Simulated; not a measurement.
Consider a (001) superlattice of 5 unit cells of SrTiO3 and 2 of SrZrO3 (both in the cubic perovskite type), in-plane lattice that of SrTiO3; the cell holds Sr7O21Ti5Zr2 (SrZrO3 held in this type, which need not be the stable form; untilted and non-polar, as the cell's symmetry holds it, where a distortion can lie lower).

Calculation: PBE (plane waves to 420 eV, PAW). No spin–orbit coupling; the runs are not spin-polarised; PBE gaps are too small against experiment. Its k-point mesh 6×6×1, Fermi–Dirac width 0.01 eV.

Question: Predict its period and gap.

Answer: 
| Property | Value |
|---|---|
| period | 28.30 Å |
| in-plane lattice vector | 3.936 Å |
| strain of bulk SrZrO3 held on this lattice, in plane and along the normal | -5.65 %, then +3.19 % |
| PBE gap of the superlattice over the mesh and listed points off it | 1.85 eV |
